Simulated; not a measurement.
```xyz
2
Lattice="2.6399 0.0000 0.0000 0.0000 2.6399 0.0000 1.3200 -1.3200 1.7886" Properties=species:S:1:pos:R:3 pbc="T T T"
B      0.0000     0.0000     0.0000
N      2.6399     1.3200     0.8943
```

No spin polarisation.

Calculations: DFT with PBE, PAW potentials and a 420 eV plane-wave cutoff, no spin-orbit coupling. k-mesh 16×16×16 (Γ-centred); smearing 0.05 eV (Fermi–Dirac).

Q: Predict the band gap and in-plane stress.

A: 
* **Band gap**: 3.71 eV
* **Mean in-plane stress (compression positive)**: -23.5 GPa

The cells carry an imposed strain or load. Stability against distortions was not tested. The cell was made from BN in the zinc blende structure (space group F-43m, No. 216) by this change: biaxial strain +3.00 %, plane normal [001], relaxed out of plane.
